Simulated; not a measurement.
# Bi2Te3, stacking variants

The reference is Bi$_{2}$Te$_{3}$ in the Bi2Te3 type structure (space group R-3m, No. 166).

```
Bi2Te3
1.0
    2.19727     1.26859    10.46143
   -2.19727     1.26859    10.46143
    0.00000    -2.53719    10.46143
Bi Te
2 3
Direct
  0.39834   0.39834   0.39834
  0.60166   0.60166   0.60166
  0.00000   0.00000   0.00000
  0.21376   0.21376   0.21376
  0.78624   0.78624   0.78624
```

Each stacking is fully relaxed; shifts [u, v] are in units of the layer's in-plane vectors (at 120° in hexagonal layers), while a₁, a₂ are such vectors taken at 60°.

The values are results of plane-wave PAW DFT at the r2SCAN+rVV10 level (unnamed code 500 eV), no spin-orbit coupling, not measurements.

Notes on the quantities. gap character: in this cell's own zone, which can be folded.

```csv
case,band gap,gap character,volume per atom
base,0.68 eV,direct at Γ,34.99 Å³
"two layers a cell, second shifted by (a₁+a₂)/3, start P-3m1",?,direct at Γ,?
"one layer a cell, next layer shifted by (a₁+a₂)/3, start R-3m",1.01 eV,"indirect, T–H₂ (25 % along) → Γ",38.11 Å³
"two layers a cell, second turned by 180° and shifted by [0, 0], start P6_3/mmc",1.00 eV,"indirect, Γ–M (29 % along) → Γ",38.22 Å³
"one layer a cell, next layer shifted by [0, 0], start P-3m1",0.87 eV,direct at Γ,35.67 Å³
"two layers a cell, second turned by 180° and shifted by (a₁+a₂)/3, start P6_3mc",0.78 eV,direct at Γ,35.27 Å³
```

### Question
Some entries are withheld; estimate them.

### Answer

- two layers a cell, second shifted by (a₁+a₂)/3, start P-3m1, band gap: 0.84 eV
- two layers a cell, second shifted by (a₁+a₂)/3, start P-3m1, volume per atom: 36.58 Å³

Spin-orbit coupling, missing from the scalar runs, can matter with Bi and Te. No phonon test of stability was made. Labels are those of the standard path for the cell's own space group.
